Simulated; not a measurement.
Consider TiSi₂ (space group Cmcm, No. 63; a = 3.5149 Å, b = 13.3480 Å, c = 3.5571 Å).

The change: every Si is replaced by C; the structure is relaxed again.

Levels (PAW): PBEsol (420 eV, scalar-relativistic without spin-orbit coupling); r2SCAN (500 eV, no SOC).

The geometry is relaxed with PBEsol.

* **PBEsol pressure**: 0.0 GPa

Problem. What does r2SCAN give at this geometry for the pressure?

Solution. The pressure goes from zero to 7.1 GPa.

Single points use the geometry relaxed with PBEsol. Their cutoffs differ, which shifts pressures a little. No phonon test of stability was made. As relaxed here, TiC2 is a hypothetical phase, not in the database extracts checked. The final runs are not spin-polarised. TiC2 changed shape or symmetry markedly on relaxing and may have left the parent's structure type.
